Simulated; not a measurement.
A 73-atom cell of Mn interstitial in alpha quartz, charge +2, off equilibrium (a step of a relaxation). Computed with PBE, PAW (plane waves to 420 eV). 2×2×2 Γ-centred k-points, spin-polarised from a moment of 5 μB. The relaxation began from the geometry relaxed at the charge before, with small random moves. Other starts of this defect can end lower.

```
73
Lattice="10.042 0.000 0.000 -5.021 8.697 0.000 0.000 0.000 11.019" Properties=species:S:1:pos:R:3 pbc="T T T"
Si    -1.249     2.005     1.796
Si     2.353     0.012     3.639
Si     1.290     2.312    -0.026
O     -1.139     3.047     3.053
O      0.183     1.859     1.065
O      1.568     1.048     4.585
O      0.902     3.579     4.749
O      3.215     0.725     2.483
O      2.684     2.640     0.735
Si    -1.159     2.084     7.389
Si     2.478     0.071     9.193
Si     1.384     2.302     5.603
O     -1.146     3.294     8.466
O      0.319     1.874     6.750
O      1.453     1.084     9.926
O      0.820     3.654    10.210
O      3.434     0.930     8.158
O      2.838     2.682     6.279
Si    -3.910     6.455     1.880
Si    -0.094     4.157     3.601
Si    -1.315     6.665     0.033
O     -3.627     7.566     3.062
O     -2.622     6.311     0.925
O     -0.961     5.380     4.287
O     -1.509     7.971     4.667
O      0.768     4.722     2.348
O     -0.019     6.863     1.002
Si    -3.693     6.468     7.302
Si    -0.181     4.397     9.181
Si    -1.218     6.488     5.397
O     -3.365     7.660     8.345
O     -2.325     6.103     6.462
O     -1.090     5.476     9.966
O     -1.561     8.065    10.267
O      0.703     5.146     8.013
O      0.203     7.012     6.153
Si     3.759     2.126     1.829
Si     7.509    -0.281     3.417
Si     6.256     2.357    -0.013
O      3.948     3.233     3.020
O      5.137     1.835     1.046
O      6.164     0.644     3.804
O      5.939     3.688     4.803
O      8.455     0.525     2.408
O      7.681     2.543     0.747
Si     3.759     2.396     7.586
Si     7.348     0.113     9.203
Si     6.310     2.497     5.780
O      3.698     3.595     8.675
O      5.377     2.429     7.136
O      6.374     1.253     9.806
O      5.807     3.778    10.341
O      8.402     0.723     8.113
O      7.849     2.511     6.157
Si     1.259     6.109     1.656
Si     4.900     4.352     3.697
Si     3.656     6.701    -0.031
O      2.010     7.003     2.797
O      2.397     5.822     0.531
O      3.994     5.470     4.437
O      3.286     8.032     4.791
O      5.853     5.009     2.577
O      4.810     6.944     1.084
Si     1.301     6.484     7.364
Si     4.945     4.544     9.205
Si     3.810     6.661     5.525
O      1.390     7.709     8.413
O      2.707     6.192     6.634
O      4.292     5.909     9.742
O      3.127     8.142    10.444
O      5.942     5.070     8.018
O      5.210     6.996     6.271
Mn     5.249     0.181     5.276
```

### Question
Which atoms (counted from 1) feel the largest forces, and how much energy is released by the end of this relaxation?

### Answer

| atom | Fx | Fy | Fz | size (eV/Å) |
|---|---|---|---|---|
| O50 | 0.13 | -1.18 | -1.41 | 1.84 |
| Si48 | 0.04 | 1.53 | 0.88 | 1.77 |
| O42 | 0.45 | 0.58 | 0.41 | 0.84 |
| O58 | -0.68 | 0.37 | 0.10 | 0.78 |
| Mn73 | -0.42 | -0.31 | 0.45 | 0.69 |
| Si10 | 0.50 | 0.04 | 0.44 | 0.67 |
Relaxation lowers the energy by 3.81 eV.
